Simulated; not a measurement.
# PBE-D3(BJ) against r2SCAN+rVV10: GaSe, pressure 0.9 GPa

The parent structure is GaSe in the beta-GaS type structure (space group P6_3/mmc, No. 194; a = 3.7694 Å, c = 15.9642 Å; layered, stacked along the Cartesian z axis).

(Cell as relaxed with PBE-D3(BJ).)

Levels (PAW, earlier PAW set): PBE-D3(BJ) (420 eV, spin-orbit coupling left out); r2SCAN+rVV10 (500 eV, scalar-relativistic without spin-orbit coupling).

Each level relaxes its own structure.

```json
[
 {"base": "volume per atom", "PBE-D3(BJ)": "24.55 Å³", "r2SCAN+rVV10": "24.57 Å³"},
 {"base": "lattice parameter a", "PBE-D3(BJ)": "3.769 Å", "r2SCAN+rVV10": "3.753 Å"},
 {"base": "band gap", "PBE-D3(BJ)": "0.87 eV", "r2SCAN+rVV10": "1.47 eV"}
]
```

The change: cell and atoms relaxed at a pressure of 0.9 GPa.

```csv
quantity,PBE-D3(BJ),r2SCAN+rVV10
"valley order (the lowest conduction-band minima on the path, energy above the VBM, named in the base's zone)","Γ 0.87 eV; M (1/2, 0, 0) 0.91 eV; K (1/3, 1/3, 0) 1.26 eV","M (1/2, 0, 0) 1.37 eV; Γ 1.47 eV; K (1/3, 1/3, 0) 1.53 eV"
shift of the gap caused by the change,+0.01 eV,-0.10 eV
```

They order the valleys differently; PBE-D3(BJ)'s shift of the gap caused by the change lies 0.11 eV above r2SCAN+rVV10's. Neither level is exact; r2SCAN+rVV10 is the comparison here, not a measurement.

Load acts through the strain it causes; cell and atoms are relaxed under it. Stability against distortions was not tested.
